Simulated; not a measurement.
Start of a relaxation of wurtzite CdSe, (0001) cell, strained to ZnSe (held in plane at the lattice of ZnSe):

```xyz
4
Lattice="4.0476 0.0000 0.0000 -2.0238 3.5053 0.0000 0.0000 0.0000 7.5664" Properties=species:S:1:pos:R:3 pbc="T T T"
Cd     0.0000     2.3369     0.0000
Se     0.0000     2.3369     2.8450
Cd     2.0238     1.1684     3.7832
Se     2.0238     1.1684     6.6282
```

Level of theory: PBE (plane waves to 420 eV, PAW). Spin–orbit coupling is left out. Its k-point mesh 9×9×4, Fermi–Dirac width 0.01 eV.

Held fixed: cell quantities a, b, angles; free forces relaxed under 0.01 eV/Å.

Problem. What does it relax into, and how much energy is released?

Solution. The energy falls by 0.244 eV, and the end has space group P6_3mc, which the start had and the run cannot lower.

```xyz
4
Lattice="4.0476 0.0000 0.0000 -2.0238 3.5053 0.0000 0.0000 0.0000 7.6201" Properties=species:S:1:pos:R:3 pbc="T T T"
Cd     0.0000     2.3369     0.1153
Se     0.0000     2.3369     2.7499
Cd     2.0238     1.1684     3.9254
Se     2.0238     1.1684     6.5599
```
